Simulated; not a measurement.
Zn (hcp), prismatic {10-10} plane, cut in the gap of 1.52 Å, slip along 1/3<11-20>. One fault in a tilted periodic cell of 12 layers (13.703 Å high, held); atoms relax along the normal alone, which with the held height raises the peaks somewhat. Slip vector 2.637 Å long. k-points: Γ-centred 15×8×3 mesh; occupations: Fermi-Dirac, 0.10 eV; spin polarisation not allowed. Scalar-relativistic, no spin-orbit coupling.

Task: Predict the shape of the fault-energy line (peak, inner minima, steepest slope) from the program with PBE.

Result: 
- highest fault energy on the line = 593 mJ/m² at 0.50 of the slip
- inner minima (faults that can rest on this line) = none on the points computed
- steepest rise (ideal shear stress of rigid slip, from neighbouring points) = 7.1 GPa
- pressure of the held cell at the peak = 1.68 GPa
(fraction of slip, γ (mJ/m²)): (0.000, 0); (0.083, 53); (0.167, 185); (0.250, 341); (0.333, 476); (0.417, 564); (0.500, 593); (0.583, 564); (0.667, 478); (0.750, 342); (0.833, 184); (0.917, 49)
